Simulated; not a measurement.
**Ge: response to strain**

Base system: Ge in the diamond structure (space group Fd-3m, No. 227; a = 5.7617 Å). Axes: x, y, z lie along the cube axes.

Strains are applied to the cell and any free atomic positions relax.

Calculations: DFT with PBE, PAW potentials and a 420 eV plane-wave cutoff, no spin-orbit coupling.

Notes on the quantities. energy relative to the base: free energy F; pressure: mean of the normal stresses, compression positive.

```csv
case,energy relative to the base,shortest interatomic distance,pressure
base,0 meV/atom,2.495 Å,0.0 GPa
uniaxial strain ε_zz = −3.00 %,+7.1 meV/atom,2.470 Å,1.9 GPa
uniaxial strain ε_zz = −0.50 %,+0.2 meV/atom,2.491 Å,0.3 GPa
uniaxial strain ε_zz = +0.50 %,+0.2 meV/atom,2.499 Å,-0.3 GPa
uniaxial strain ε_zz = +1.00 %,+0.8 meV/atom,2.503 Å,-0.6 GPa
uniaxial strain ε_zz = +1.50 %,+1.7 meV/atom,2.507 Å,-0.8 GPa
uniaxial strain ε_zz = +2.00 %,+3.0 meV/atom,2.512 Å,-1.1 GPa
uniaxial strain ε_zz = +2.50 %,+4.7 meV/atom,2.516 Å,-1.4 GPa
uniaxial strain ε_zz = +3.00 %,+6.7 meV/atom,2.520 Å,-1.6 GPa
```

Whether these cells are dynamically stable was not tested.
